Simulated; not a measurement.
Cell and atoms of amorphous Si13O30H2 on silicon (001): Atoms 1 to 32 are the crystal's; the lateral cell is the crystal's, and c was relaxed.

```
H2O30Si45
1.0
    7.73575     0.00000     0.00000
    0.00000     7.73575     0.00000
    0.00000     0.00000    21.98288
Si O H
45 30 2
Direct
  0.20554   0.25241   0.01502
  0.32571   0.74914   0.02193
  0.79176   0.25430   0.00924
  0.73065   0.74250   0.00688
  0.26644   0.00287   0.07580
  0.26102   0.49322   0.07730
  0.76298   0.99541   0.06622
  0.76595   0.49661   0.07183
  0.00615   0.98222   0.13205
  0.00778   0.49395   0.13751
  0.52024   0.99777   0.13400
  0.51573   0.47406   0.13565
  0.00651   0.23038   0.19457
  0.99737   0.74159   0.19841
  0.51406   0.23009   0.20236
  0.50487   0.73567   0.19066
  0.24912   0.21801   0.25926
  0.25738   0.73576   0.25362
  0.76689   0.21804   0.26196
  0.74186   0.72830   0.25798
  0.24564   0.96606   0.32419
  0.24588   0.48174   0.31240
  0.74891   0.96684   0.32507
  0.75331   0.47305   0.31889
  0.99485   0.86814   0.38128
  0.00502   0.55211   0.37421
  0.49387   0.96695   0.38778
  0.49111   0.48459   0.37454
  0.01746   0.32888   0.44962
  0.97560   0.81032   0.48972
  0.45125   0.24088   0.43742
  0.55995   0.70629   0.44360
  0.77906   0.89803   0.76748
  0.13042   0.96154   0.72250
  0.44749   0.47337   0.73174
  0.74912   0.59479   0.64304
  0.14482   0.61315   0.65981
  0.31655   0.81045   0.54384
  0.43043   0.08079   0.72946
  0.26837   0.45828   0.85770
  0.42235   0.27617   0.93641
  0.72285   0.30586   0.54846
  0.69211   0.94746   0.57772
  0.21357   0.08251   0.85412
  0.04655   0.75841   0.91327
  0.22321   0.70524   0.60069
  0.61939   0.56764   0.70337
  0.39126   0.09361   0.89314
  0.27522   0.05741   0.67835
  0.49898   0.26994   0.74281
  0.28375   0.47100   0.68487
  0.39094   0.67398   0.49476
  0.67455   0.48135   0.58729
  0.13249   0.75691   0.71528
  0.93653   0.02974   0.73480
  0.94983   0.53293   0.65642
  0.38427   0.53790   0.79932
  0.00085   0.25126   0.98359
  0.15355   0.27930   0.83753
  0.63096   0.27418   0.95501
  0.52062   0.73463   0.98828
  0.75520   0.80287   0.62930
  0.59329   0.95436   0.73299
  0.48362   0.92022   0.56993
  0.56867   0.26872   0.49990
  0.27437   0.00575   0.78337
  0.18908   0.76650   0.96539
  0.10971   0.59905   0.86896
  0.71850   0.14968   0.60053
  0.91181   0.33192   0.51562
  0.85185   0.73980   0.94178
  0.22763   0.23834   0.46743
  0.17014   0.94452   0.51625
  0.81638   0.94056   0.51884
  0.06623   0.94484   0.87421
  0.20604   0.11519   0.48963
  0.94298   0.17578   0.41674
```

Computed with PBE, scalar-relativistic without spin-orbit coupling (plane waves to 420 eV, PAW).

The film was packed at random, melted and quenched on the CHGNet potential while the crystal's atoms were held, annealed with the faces free, and all was then relaxed with DFT. O atoms were pushed apart under 1.9 Å during the dynamics, to hinder bonds among them. The hot cell started wider than the set density and was brought back towards it in steps. It is the lowest in DFT energy of 4 quenches. It is a model cell: composition and starting density were chosen by hand. No dispersion term was used.

Cut-offs for bonds: Si-Si 2.60 Å, Si-O 2.04 Å, Si-H 1.70 Å, O-O 1.58 Å, O-H 1.16 Å, H-H 0.90 Å. Two cations that share two anions don't count as bonded, nor two that share one unless they lie closer than Si-Si 2.38 Å.

Question: Which bonds join crystal and film, and how many per nm² of interface (two interfaces a cell)?

Answer: Si-O: 14 (11.7 per nm²), Si-Si: 1 (0.8 per nm²), Si-H: 1 (0.8 per nm²).

Question: Give the coordination and bond lengths of the film's atoms.

Answer: 
```
Quantity                                                                                                        Value
---------------------------------  ----------------------------------------------------------------------------------
Mean coordination of Si by anions  3.62 (2 with 2, 1 with 3, 10 with 4); 3 close contacts or bonds to cations besides
Mean coordination of O                                                                     2.07 (28 with 2, 2 with 3)
Mean coordination of H                                                                                1.00 (2 with 1)
Mean Si-O bond                                                                               1.652 Å (spread 0.043 Å)
Mean Si-Si bond                                                                              2.491 Å (spread 0.054 Å)
Bond angle at Si                                                                             mean 109.1°, spread 8.0°
Bond angle at O                                                                             mean 134.9°, spread 18.7°
```

Question: How many Si atoms have 0, 1, 2, 3 and 4 or more oxygen neighbours?

Answer: 0: 24, 1: 2, 2: 8, 3: 1, 4: 10.
